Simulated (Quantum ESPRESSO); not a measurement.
Convergence study of the k-point mesh for Ge (Imma, 2 atoms in the cell)

```
CELL_PARAMETERS angstrom
     -2.50838     2.66412     1.44413
      2.50838    -2.66412     1.44413
      2.50838     2.66412    -1.44413
ATOMIC_POSITIONS crystal
  Ge 0.20325 0.95325 0.25000
  Ge 0.81406 0.06406 0.75000
```

Computed with PBE, PSlibrary PAW (PBE) pseudopotentials (plane waves; Quantum ESPRESSO).

Base settings: ecutwfc = 30 Ry; ecutrho = 180 Ry; occupations = smearing; smearing = fd; degauss = 0.0073499 Ry; potentials = {Ge: Ge.pbe-n-kjpaw_psl.1.0.0.UPF}; K_POINTS = automatic 11 11 11 0 0 0; conv_thr = 1e-11 Ry; mixing_beta = 0.4.

The second cell is the first with its lattice scaled by 0.98.

Only quantities that move along the ladder and can be compared are tabulated.

The count of work is k-points × plane waves × bands × iterations; it is no time. Core times come from one kind of shared machine, to one figure; runs under 30 s give none.

The starting cell comes from a database of computed structures (which also holds hypothetical and non-ambient phases and stackings), without a prior relaxation at this level. Its lattice was rescaled by up to half a per cent. One atom was moved a little off its site on purpose.

Steps (K_POINTS): automatic 2 2 2 0 0 0; automatic 4 4 4 0 0 0; automatic 6 6 6 0 0 0; automatic 8 8 8 0 0 0; automatic 10 10 10 0 0 0; automatic 11 11 11 0 0 0; automatic 14 14 14 0 0 0; automatic 17 17 17 0 0 0; automatic 21 21 21 0 0 0; automatic 23 23 23 0 0 0.

Q: What is the coarsest K_POINTS that holds the energy of the compressed cell less the first within 1 meV/atom of the last step, with all finer ones?

A: automatic 8 8 8 0 0 0, at 0.055 of the last step's count of work; the step before is off by 4.6 meV/atom.

Q: What is the coarsest K_POINTS that holds the free energy within 5 meV/atom of the last step, with all finer ones?

A: automatic 6 6 6 0 0 0, at 0.027 of the last step's count of work; the step before is off by 53 meV/atom.

Q: What is the coarsest K_POINTS that holds the forces within 0.005 eV/Å of the last step, with all finer ones?

A: automatic 11 11 11 0 0 0, at 0.12 of the last step's count of work; the step before is off by 0.010 eV/Å.

| K_POINTS | free energy less the last step's (meV/atom) | energy of the compressed cell less the first (meV/atom) | pressure (GPa) | largest difference of a force vector from the last step's (eV/Å) | count of work / last | core time / last (rough) |
|---|---|---|---|---|---|---|
| automatic 2 2 2 0 0 0 | -166.78 | 55.78 | 4.71 | 0.758 | 0.0032 | – |
| automatic 4 4 4 0 0 0 | 52.61 | 15.32 | -0.07 | 0.117 | 0.010 | – |
| automatic 6 6 6 0 0 0 | -2.70 | 21.91 | 0.67 | 0.008 | 0.027 | – |
| automatic 8 8 8 0 0 0 | -2.27 | 16.62 | 0.01 | 0.015 | 0.055 | – |
| automatic 10 10 10 0 0 0 | 2.88 | 17.40 | 0.12 | 0.010 | 0.099 | – |
| automatic 11 11 11 0 0 0 | 0.93 | 17.71 | 0.16 | 0.002 | 0.12 | – |
| automatic 14 14 14 0 0 0 | 0.10 | 16.98 | 0.08 | 0.003 | 0.25 | 0.7 |
| automatic 17 17 17 0 0 0 | -0.16 | 17.42 | 0.12 | 0.002 | 0.42 | 1 |
| automatic 21 21 21 0 0 0 | 0.06 | 17.25 | 0.10 | 0.001 | 0.77 | 2 |
| automatic 23 23 23 0 0 0 | 0.00 | 17.35 | 0.12 | 0.000 | 1.0 | 1 |

The energy difference between the two cells stays within 1 meV/atom of the last step's from automatic 8 8 8 0 0 0 on, the total only from automatic 11 11 11 0 0 0 on: much of the error is common to both cells and cancels.
